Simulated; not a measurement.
Consider a periodic stack without vacuum, monoclinic HfO2 (0 0 1) on alpha cristobalite (0 0 1), 1 Mg on Hf sites and one O taken out at each interface (film strained to the substrate, started from cuts of the bulks and a machine-learned relaxation; slabs Si8O16 and Hf10Mg2O22, which can lie off the formulas): substrate slab Si8O16, film Hf10Mg2O22, surface cells [[0, 1], [-1, 0]] and [[0, 1], [-1, 0]], film strained by -2.5 and -1.5 %, outermost planes O/O and Hf/Hf as cut, which need not be the usual terminations and can put a slab off its formula. Its start:

```yaml
crystal:
  lattice:
    - [5.08305, 0.00000, -0.02229]
    - [0.00000, 5.08305, -0.00515]
    - [1.12534, -0.03360, 33.01959]
  atoms:
    - { symbol: Si, position: [0.13792, 0.23307, 0.15942] }
    - { symbol: Si, position: [0.79521, 0.83639, 0.05630] }
    - { symbol: Si, position: [0.64423, 0.32968, 0.10732] }
    - { symbol: Si, position: [0.22865, 0.73387, 0.21154] }
    - { symbol: O, position: [0.19698, 0.43047, 0.19655] }
    - { symbol: O, position: [0.33675, 0.30114, 0.12094] }
    - { symbol: O, position: [0.69859, 0.62564, 0.08923] }
    - { symbol: O, position: [0.83669, 0.27319, 0.14455] }
    - { symbol: O, position: [0.95246, 0.80506, 0.01599] }
    - { symbol: O, position: [0.17661, 0.92922, 0.17324] }
    - { symbol: O, position: [0.52619, 0.78017, 0.22675] }
    - { symbol: O, position: [0.70426, 0.12327, 0.07056] }
    - { symbol: Si, position: [0.10503, 0.24269, 0.37240] }
    - { symbol: Si, position: [0.71804, 0.82641, 0.26469] }
    - { symbol: Si, position: [0.61791, 0.32816, 0.31846] }
    - { symbol: Si, position: [0.23464, 0.74648, 0.42311] }
    - { symbol: O, position: [0.17084, 0.45077, 0.40912] }
    - { symbol: O, position: [0.31804, 0.27612, 0.33535] }
    - { symbol: O, position: [0.64384, 0.62683, 0.30175] }
    - { symbol: O, position: [0.81085, 0.29567, 0.35686] }
    - { symbol: O, position: [0.02115, 0.78623, 0.24899] }
    - { symbol: O, position: [0.11391, 0.94271, 0.39012] }
    - { symbol: O, position: [0.39578, 0.85101, 0.45857] }
    - { symbol: O, position: [0.68930, 0.12507, 0.28200] }
    - { symbol: Hf, position: [0.41632, 0.52397, 0.56585] }
    - { symbol: Mg, position: [0.45331, 0.05396, 0.50791] }
    - { symbol: Hf, position: [0.88641, 0.11335, 0.57236] }
    - { symbol: Hf, position: [0.97220, 0.64093, 0.64159] }
    - { symbol: O, position: [0.11985, 0.78504, 0.58246] }
    - { symbol: O, position: [0.73731, 0.95484, 0.63017] }
    - { symbol: O, position: [0.62464, 0.84760, 0.54796] }
    - { symbol: O, position: [0.68292, 0.41326, 0.60740] }
    - { symbol: O, position: [0.19059, 0.32569, 0.61555] }
    - { symbol: O, position: [0.17976, 0.26472, 0.53396] }
    - { symbol: O, position: [0.68048, 0.32816, 0.52740] }
    - { symbol: Hf, position: [0.38045, 0.71769, 0.72466] }
    - { symbol: Hf, position: [0.47159, 0.19969, 0.65764] }
    - { symbol: Hf, position: [0.87870, 0.28602, 0.73819] }
    - { symbol: Hf, position: [0.94329, 0.80331, 0.80544] }
    - { symbol: O, position: [0.10735, 0.96093, 0.75041] }
    - { symbol: O, position: [0.71542, 0.13002, 0.79432] }
    - { symbol: O, position: [0.61198, 0.04467, 0.71291] }
    - { symbol: O, position: [0.23985, 0.87111, 0.66832] }
    - { symbol: O, position: [0.66211, 0.59286, 0.76623] }
    - { symbol: O, position: [0.17075, 0.49720, 0.77637] }
    - { symbol: O, position: [0.17430, 0.41090, 0.69634] }
    - { symbol: O, position: [0.68728, 0.50687, 0.68587] }
    - { symbol: Hf, position: [0.34705, 0.87465, 0.88984] }
    - { symbol: Hf, position: [0.43752, 0.35893, 0.82089] }
    - { symbol: Hf, position: [0.86966, 0.45383, 0.89657] }
    - { symbol: Mg, position: [0.91696, 0.88685, 0.95824] }
    - { symbol: O, position: [0.06173, 0.13069, 0.91880] }
    - { symbol: O, position: [0.57305, 0.20816, 0.87893] }
    - { symbol: O, position: [0.19256, 0.04909, 0.83437] }
    - { symbol: O, position: [0.63919, 0.72370, 0.92820] }
    - { symbol: O, position: [0.14630, 0.63832, 0.93161] }
    - { symbol: O, position: [0.13626, 0.58344, 0.85410] }
    - { symbol: O, position: [0.64474, 0.67210, 0.84712] }
```

The start was prepared with a machine-learned potential, and the result is one local minimum, with the in-plane cell held and forces under 0.04 eV/Å; the film can end far from its bulk form.

Level of theory: PBE (plane waves to 420 eV, PAW). Relaxed without spin polarisation; no spin–orbit coupling; PBE gaps are too small against experiment. Its k-point mesh 5×5×1, Fermi–Dirac width 0.05 eV.

Predict the relaxed interface.


* **interface area**: 25.8 Å²
* **period**: 32.51 Å
* **heights between the nearest atoms of the two slabs at the two interfaces**: 1.78 and 1.84 Å
* **Mg–O contacts across the interfaces within 1.22 times the sum of covalent radii**: 2, mean 1.98 Å
* **spin-polarised check at this geometry**: local moments that cancel (total 0.01, absolute 1.49 μB per cell), energy -0.11 eV against the run without spin, so the geometry isn't relaxed in this lower state
